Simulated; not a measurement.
Relaxation of the outer planes of the (11-21) surface of MoP in its 1x1 cell (cut with top plane P, bottom plane P), outermost plane spacing 0.72 Å in the ideal cut (one of several cuts of this face), with 1 P a cell over the bulk's ratio.

Level of theory: PBE (plane waves to 420 eV, PAW).

Model: 15-atom slab, Mo7P8, 10.1 Å thick at the start (thin: gaps and levels are the slab's own), 9x9x1 mesh, Fermi-Dirac 0.1 eV, dipole correction, all atoms relaxed; start symmetry kept, larger cells not searched; no spin, no spin-orbit, no U.

| plane | atoms | bulk spacing to the next (Å) | relaxed spacing (Å) | change (%) | rumpling (Å) |
|---|---|---|---|---|---|
| 1 | P | 0.723 | 0.800 | 10.8 | 0.00 |
| 2 | Mo | 0.723 | 0.533 | -26.3 | 0.00 |
